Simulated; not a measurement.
Starting geometry of a relaxation of a model of amorphous Hf₁₈O₃₄, as a machine-learned potential (CHGNet) left it. It is a model cell: composition and starting density were chosen by hand, and all elements were melted together. Formal charges leave 4 electrons over.

```xyz
52
Lattice="8.7619 0.0000 0.0000 0.0000 8.7619 0.0000 0.0000 0.0000 8.7619" Properties=species:S:1:pos:R:3 pbc="T T T"
Hf     0.0714     6.8734     4.5929
Hf     6.4471     5.5387     7.4159
Hf     3.6568     7.2213     0.2564
Hf     5.1880     3.3132     5.4474
Hf     3.2178     6.3455     5.3409
Hf     2.4963     3.1811     8.1504
Hf     1.4391     3.3201     4.3387
Hf     0.9382     5.4468     1.0375
Hf     6.4988     8.6004     6.1253
Hf     8.4159     2.3854     7.0473
Hf     7.7504     1.4982     3.3116
Hf     1.7302     0.6579     1.5346
Hf     1.8719     0.1830     6.8249
Hf     3.8489     4.2718     2.4322
Hf     5.0183     1.8191     0.3112
Hf     6.8875     4.8116     2.1216
Hf     5.0621     8.0143     3.2410
Hf     7.0557     8.0783     0.6671
O      2.7458     7.0800     7.2128
O      8.3573     2.7035     4.9648
O      6.0791     1.5345     4.9659
O      4.7376     7.8899     5.2323
O      1.3738     5.2919     5.1407
O      3.5116     8.5114     2.0673
O      3.0773     5.1484     0.4829
O      3.5072     3.1719     4.2133
O      7.4632     6.6006     6.0579
O      8.5837     0.3519     6.3877
O      0.6683     4.0714     8.2061
O      7.9362     3.1487     2.1680
O      8.5017     5.9939     2.8156
O      3.8252     6.1467     3.3832
O      4.3307     2.8018     7.3368
O      3.4920     0.4870     8.3169
O      5.8395     6.8111     1.7972
O      1.7762     2.3340     6.2983
O      6.7222     1.0931     8.0390
O      4.7679     5.2546     6.2008
O      5.4208     3.7346     1.0429
O      6.8506     3.6806     6.8631
O      7.7089     5.9510     0.2958
O      1.1063     1.4886     8.4814
O      1.6205     7.3412     0.8729
O      7.2262     8.2470     4.0829
O      5.7633     4.2716     3.6745
O      5.5946     7.4392     7.9039
O      5.9661     0.8238     1.9647
O      1.1719     1.5529     3.2606
O      3.1599     2.4517     1.2236
O      8.4652     0.2080     1.7434
O      1.7752     7.9248     4.9606
O      1.7719     4.3409     2.5408
```

Level of theory: PBE, scalar-relativistic without spin-orbit coupling (plane waves to 420 eV, PAW). Sampling: one k-point at (1/4, 1/4, 1/4); Fermi-Dirac width 0.02 eV; no spin polarisation. The cell is held.

Bonds are counted up to Hf-Hf 3.34 Å, Hf-O 2.58 Å, O-O 1.58 Å. Two cations that share two anions don't count as bonded, nor two that share one unless they lie closer than Hf-Hf 3.25 Å.

**Question.** What does the relaxation do?

**Answer.** The energy falls by 29 meV/atom in 22 steps, and the largest force component goes from 1.31 to 0.029 eV/Å. The run converged. Stress components of up to 3.2 GPa stay. Mean coordination at one set of cut-offs (metal atoms count anions alone where O, N, F or Cl are present): Hf 6.11 to 6.11, O 3.24 to 3.24. A later run seeded with moments lost them.

**Question.** Which 6 atoms move most, and how (Å, apart from the cell's own change and a common shift)?

**Answer.** 
| atom | dx | dy | dz |
|---|---|---|---|
| O47 | -0.17 | 0.45 | 0.54 |
| O35 | -0.46 | -0.41 | -0.24 |
| O21 | 0.16 | 0.03 | 0.31 |
| Hf15 | -0.04 | -0.24 | 0.24 |
| Hf17 | 0.10 | 0.02 | -0.29 |
| O46 | -0.08 | -0.14 | -0.15 |
